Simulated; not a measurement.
Consider a (0001) superlattice of 4 layers of CdS and 8 of CdSe (both in the wurtzite type), in-plane lattice that of CdS; the cell holds Cd12S4Se8. Offsets are the edge of CdSe less that of CdS. Slopes are taken along [0001], which points from Cd to the anion along the bonds parallel to the axis.

Levels used, each named beside its values: PBE (plane waves to 420 eV, PAW); HSE06 (plane waves to 420 eV, PAW). Geometries and values that name no level are of the first. Scalar-relativistic, without spin–orbit coupling; PBE gaps are too small against experiment. Its k-point mesh 9×9×1, Fermi–Dirac width 0.01 eV. HSE06 ran on meshes of its own (6×6×3); its edges and gaps are taken over the mesh and over extra points off it, mostly where PBE has its edges.

Problem. Predict its period, gap and band alignment.

Solution. period: 43.32 Å
in-plane lattice vector: 4.196 Å
strain of bulk CdSe held on this lattice, in plane and along the normal: -4.26 %, then +3.60 %
PBE gap of the superlattice over the mesh and listed points off it: 0.44 eV
slope of the mean potential energy in CdS: +1.8 MV/cm × e
slope of the mean potential energy in CdSe: -0.8 MV/cm × e
valence offset, CdSe less CdS (PBE): +0.64 eV
conduction offset, CdSe less CdS (PBE): -0.05 eV
valence offset, CdSe less CdS (HSE06 edges on the PBE line-up): +0.71 eV
conduction offset, CdSe less CdS (HSE06 edges on the PBE line-up): -0.07 eV
alignment (HSE06 edges on the PBE line-up): type I (straddling), though only marginally: the conduction offset is smaller than the tilt of the edges by the field across either material
